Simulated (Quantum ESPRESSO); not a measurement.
## Parameter sweep on Mg5Ge (F-43m, 6 atoms in the cell)

```
Mg5Ge
1.0
   -4.09677     0.00000     4.09677
    0.00000     4.09677     4.09677
   -4.09677     4.09677     0.00000
Mg Ge
5 1
Cartesian
 -6.14515   6.14515   6.14515
 -3.07126   5.12227   5.12227
 -3.07126   3.07126   3.07126
 -5.12227   3.07126   5.12227
 -5.12227   5.12227   3.07126
  0.00000   0.00000   0.00000
```

Base run A: PBEsol, GBRV 1.5 ultrasoft (PBESOL) pseudopotentials (Quantum ESPRESSO 7.5), self-consistent single point.

Its settings: ecutwfc = 50 Ry; ecutrho = 250 Ry; occupations = smearing; smearing = fd; degauss = 0.0073499 Ry; potentials = {Mg: mg_pbesol_v1.4.uspp.F.UPF, Ge: ge_pbesol_v1.4.uspp.F.UPF}; K_POINTS = automatic 6 6 6 0 0 0; conv_thr = 1e-10 Ry; mixing_beta = 0.4.

The starting cell comes from a database of computed structures (which also holds hypothetical and non-ambient phases and stackings), without a prior relaxation at this level.

ΔF is the free energy per atom less that of run A. All runs use the same 6×6×6 k-mesh, which is not converged for this metal: on a dense mesh the tetrahedron run J and the narrow-smearing run F would nearly agree. Their differences in energy and force are mostly mesh error, so the small shifts between runs hold for this mesh only.

Runs:
- B: smearing: fd → gauss; degauss: 0.0073499 Ry → 0.0147 Ry
- C: smearing: fd → gauss; degauss: 0.0073499 Ry → 0.02205 Ry
- D: degauss: 0.0073499 Ry → 0.0147 Ry
- E: degauss: 0.0073499 Ry → 0.02205 Ry
- F: smearing: fd → mp; degauss: 0.0073499 Ry → 0.0036749 Ry
- G: smearing: fd → mp
- H: smearing: fd → cold
- I: smearing: fd → cold; degauss: 0.0073499 Ry → 0.02205 Ry
- J: occupations: smearing → tetrahedra_opt; smearing: fd → default; degauss: 0.0073499 Ry → default

```csv
run,ΔF (meV/atom),pressure (GPa),largest force (eV/Å)
A,0.00,-1.13,0.035
B,3.0,-1.15,0.042
C,-2.9,-1.11,0.028
D,-22.6,-1.00,0.012
E,-59.2,-0.82,0.004
F,9.0,-1.16,0.053
G,8.9,-1.15,0.053
H,9.1,-1.14,0.056
I,7.6,-1.15,0.050
J,19.9,-1.05,0.011
```

Run F against A: The free energy goes up by 9.0 meV/atom, the pressure moves little (-1.13 to -1.16 GPa) and the largest force goes from 0.035 to 0.053 eV/Å.

Run C against A: The free energy falls by 2.9 meV/atom, the pressure hardly changes (-1.13 to -1.11 GPa) and the largest force goes from 0.035 to 0.028 eV/Å.

Run H against A: The free energy goes up by 9.1 meV/atom, the pressure hardly changes (-1.13 to -1.14 GPa) and the largest force goes from 0.035 to 0.056 eV/Å.
